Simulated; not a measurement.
**Response to strain in GaSb**

Base system: GaSb in the zinc blende structure (space group F-43m, No. 216; a = 6.134 Å). Axes: x, y, z lie along the cube axes.

Strains are applied to the cell and any free atomic positions relax; under biaxial strain the out-of-plane vector relaxes too; under stress the whole cell relaxes.

Computed with r2SCAN, scalar-relativistic without spin-orbit coupling, earlier PAW set.

Notes on the quantities. energy relative to the base: free energy F.

| case | volume per atom | energy relative to the base | band gap |
|---|---|---|---|
| base | 28.84 Å³ | 0 meV/atom | 0.41 eV |
| biaxial strain −3.10 %, plane normal [001], relaxed out of plane | 27.79 Å³ | +17 meV/atom | 0.54 eV |
| biaxial strain −0.38 %, plane normal [001], relaxed out of plane | 28.72 Å³ | +0.2 meV/atom | 0.43 eV |
| biaxial strain −0.89 %, plane normal [111], relaxed out of plane | 28.44 Å³ | +1.8 meV/atom | 0.48 eV |
| isotropic strain −4.05 % | 25.48 Å³ | +82 meV/atom | 0.92 eV |
| isotropic strain −2.96 % | 26.36 Å³ | +42 meV/atom | 0.90 eV |
| uniaxial strain ε_xx = −0.76 % | 28.62 Å³ | +0.4 meV/atom | 0.44 eV |
| uniaxial strain ε_zz = −0.30 % | 28.76 Å³ | +0.1 meV/atom | ___ |
| uniaxial strain ε_zz = +1.39 % | 29.24 Å³ | +1.5 meV/atom | 0.28 eV |
| uniaxial stress, 3 GPa compression along z | 28.30 Å³ | +15 meV/atom | 0.27 eV |

**Question.** Complete the table.

**Answer.** 
- uniaxial strain ε_zz = −0.30 %, band gap: 0.42 eV

With Sb present, leaving out spin-orbit coupling can change the band edges. Stability under load was not tested beyond the relaxation. The zero or small gap of GaSb under uniaxial strain ε_zz = +1.39 % and GaSb under uniaxial stress, 3 GPa compression along z can change with the level of theory.
